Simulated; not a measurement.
Start from a 16-atom supercell of AlAs in the zinc blende structure (space group F-43m, No. 216; a = 5.678 Å) at its relaxed geometry.

Calculations: Kohn–Sham DFT with the r2SCAN functional, run with PAW and 500 eV plane waves, without spin-orbit coupling.

Before the change:

* **Mean distance from the defect site to its nearest host atoms**: 2.46 Å
* **Pressure**: 0.0 GPa

Modification: a neutral Mg on a Al site, atoms relaxed at fixed cell, starting from a slightly rattled geometry.

### Question
How does this affect the largest displacement of a host atom from its site in the perfect cell, mean distance from the defect site to its nearest host atoms and pressure?

### Answer
The largest displacement of a host atom from its site in the perfect cell comes out as 0.07 Å; the mean distance from the defect site to its nearest host atoms rises by 0.07 Å, from 2.46 Å to 2.53 Å; the pressure goes from zero to 1.4 GPa.

Other magnetic orders, which the real material may have, were not ruled out. The cell is small, so the values are those of an ordered compound at a high defect concentration; dilute-limit values will differ. The mesh was chosen for an insulator and is coarse for the gapless case. Seeded moments were not kept for Mg on a Al site. The defect cell is spin-polarised and ends with 0.0 μB.
